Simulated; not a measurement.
## A computed series for SnS2: pressure series

Base system: SnS₂ in the CdI2 type structure (space group P-3m1, No. 164; a = 3.6260 Å, c = 5.5735 Å; layered, stacked along the Cartesian z axis).

Cell and atoms are relaxed at each pressure.

Calculations: PBEsol-D3(BJ) (PAW; 420 eV plane waves; spin-orbit coupling left out), earlier PAW set.

Before the change:

The width of the top valence band is 2.13 eV.

### Question
The aim is a width of the top valence band between 1.72 eV and 1.86 eV. Which of these changes reaches it?
A. pressure −1 GPa
B. pressure 1.5 GPa
C. pressure 0.3 GPa
D. pressure −2 GPa

### Answer
A, pressure −1 GPa. It gives 1.81 eV; pressure −2 GPa gives 1.28 eV; pressure 1.5 GPa gives 2.48 eV; pressure 0.3 GPa gives 2.20 eV. Changes not listed may reach it too

The levels and masses belong to the bands next to the band gap. Load acts through the strain it causes; cell and atoms are relaxed under it. No phonon test of stability was made.
